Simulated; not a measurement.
**Step by step: formation energy of AlP (Imm2) from the elements**

Consider the formation energy of AlP (Imm2) from the elements. Reaction: P (black phosphorus) + Al (fcc) → AlP (Imm2). A negative value means that the right-hand side lies lower. The value is per atom of the solid.

AlP (Imm2), 4 atoms in the cell, strained: lattice held at the given values. Conventional cell: a = 3.7962 Å, b = 3.9322 Å, c = 5.5610 Å, α = 90.00°, β = 90.00°, γ = 90.00°.

The program with PAW potentials; structures come from PBE+D3(BJ) relaxations, nuclei static, no net charge. The program runs with its PAW set soft_1. Other levels take these structures. The lattices are those relaxed with PBE+D3(BJ) or held as stated, so at other levels the solids can be strained, which adds to the spread. Space groups of crystals are read within 0.01 Å.

Total energies of the cells in eV, at zero smearing width. They compare only within one column; the weights balance every element.

```
cell                  atoms  weight   PBE+D3(BJ)          LDA
--------------------  -----  ------  -----------  -----------
AlP (Imm2)                4      +2  -2590.07284  -2480.03270
P (black phosphorus)      4      −1  -3024.15721  -2903.82963
Al (fcc)                  1      −4   -537.84889   -512.87863
```

PBE+D3(BJ): 2 × (-2590.07284) − (-3024.15721) − 4 × (-537.84889) = -4.593 eV; dividing by 8 atoms gives -0.57 eV/atom.

LDA: 2 × (-2480.03270) − (-2903.82963) − 4 × (-512.87863) = -4.721 eV; dividing by 8 atoms gives -0.59 eV/atom.

What follows from the PBE+D3(BJ) value: A formula unit of AlP has 2 atoms, so it forms with -0.5741 × 2 = -1.148 eV, or -110.8 kJ/mol at 96.485 kJ/mol per eV.
